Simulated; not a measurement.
## Response to strain in CaSe

Consider CaSe in the rock salt structure (space group Fm-3m, No. 225; a = 5.8685 Å). Axes: x, y, z lie along the cube axes.

Strains are applied to the cell and any free atomic positions relax; under biaxial strain the out-of-plane vector relaxes too.

Method: DFT with PBEsol, PAW potentials and a 420 eV plane-wave cutoff, spin-orbit coupling left out.

```json
[
 {"biaxial strain, plane normal [001], relaxed out of plane (%)": "0", "out-of-plane strain (%)": "0.00"},
 {"biaxial strain, plane normal [001], relaxed out of plane (%)": "0.5", "out-of-plane strain (%)": "-0.16"},
 {"biaxial strain, plane normal [001], relaxed out of plane (%)": "1", "out-of-plane strain (%)": "?"},
 {"biaxial strain, plane normal [001], relaxed out of plane (%)": "1.5", "out-of-plane strain (%)": "-0.48"},
 {"biaxial strain, plane normal [001], relaxed out of plane (%)": "2", "out-of-plane strain (%)": "-0.63"},
 {"biaxial strain, plane normal [001], relaxed out of plane (%)": "2.5", "out-of-plane strain (%)": "-0.78"},
 {"biaxial strain, plane normal [001], relaxed out of plane (%)": "3", "out-of-plane strain (%)": "-0.93"}
]
```

Question: Fit ε⊥ = −νε + γε² (strains in %) to the rows shown and predict the withheld row.

Answer: Least squares on the printed values gives ν = 0.33 (the biaxial Poisson response) and γ = 0.006 (largest residual 0.00 %); this predicts -0.32 %, and the run gives -0.32 %, in agreement.

No phonon test of stability was made.
